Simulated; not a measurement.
Base system: KNbO3 (space group P4mm, No. 99; a = 3.969 Å, c = 4.067 Å).

Now apply this change: cell and atoms relaxed at a pressure of 0.7 GPa.

Levels (PAW): PBEsol (420 eV, without spin-orbit coupling); r2SCAN (500 eV, without spin-orbit coupling); HSE06 (420 eV, without spin-orbit coupling).

At the geometry relaxed with PBEsol, these levels gave the following band gaps, in shuffled order: (a) 2.91 eV, (b) 1.57 eV, (c) 2.02 eV.

Problem. Match each gap to its level.

Solution. (a) HSE06; (b) PBEsol; (c) r2SCAN.

Single points use the geometry relaxed with PBEsol. HSE06 gaps are upper bounds (no full band path). Load acts through the strain it causes; cell and atoms are relaxed under it. Whether these cells are dynamically stable was not tested. This is not the structure that KNbO3 has at room temperature and ambient pressure.
